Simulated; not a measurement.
LaAlO₃ (Pm-3m) under uniaxial stress zz (compression positive): hole conductivity mass by PBEsol with spin-orbit coupling, rigid bands (plane waves, PAW). The unloaded cell, whose axes the loads refer to:

```cif
data_AlLaO3
_chemical_formula_sum 'La1 Al1 O3'
_space_group_name_H-M_alt 'Pm-3m'
_space_group_IT_number 221
_space_group_name_Hall '-P 4 2 3'
_cell_length_a 3.77163
_cell_length_b 3.77163
_cell_length_c 3.77163
_cell_angle_alpha 90.000
_cell_angle_beta 90.000
_cell_angle_gamma 90.000
loop_
_atom_site_label
_atom_site_type_symbol
_atom_site_symmetry_multiplicity
_atom_site_Wyckoff_symbol
_atom_site_fract_x
_atom_site_fract_y
_atom_site_fract_z
_atom_site_occupancy
La1 La 1 b 0.50000 0.50000 0.50000 1
Al1 Al 1 a 0.00000 0.00000 0.00000 1
O1 O 3 d 0.00000 0.00000 0.50000 1
```

```
uniaxial stress zz (compression positive) (GPa)  volume per atom (Å³)  hole conductivity mass (mₑ)
-----------------------------------------------  --------------------  ---------------------------
-2                                                              10.77                         1.41
-1                                                              10.75                         1.51
0                                                               10.73                         1.57
1                                                               10.71                            ?
```

### Question
Fit a straight line to ln(hole conductivity mass) against the load over the rows given, and predict the row at 1 GPa.

### Answer
The means are x̄ = -1.000 GPa and ȳ = 0.4023; Σ(x − x̄)(y − ȳ) = 0.1075 and Σ(x − x̄)² = 2.000, so the slope is 5.37 % per GPa, and the rows given lie within 0.99 % of the line. At 1 GPa the line gives 1.66 mₑ; the calculation gives 1.53 mₑ, 8.8 % from it, so the trend bends or changes character over this range.

Masses are for dilute carriers at 300 K, harmonic means over directions unless an axis is named. Stresses and pressures are the targets of the relaxation. The structure type is held at every load. Geometry: cell and atoms relaxed with PBEsol.

LaAlO3 (Pm-3m): a high-temperature phase held by its symmetry.
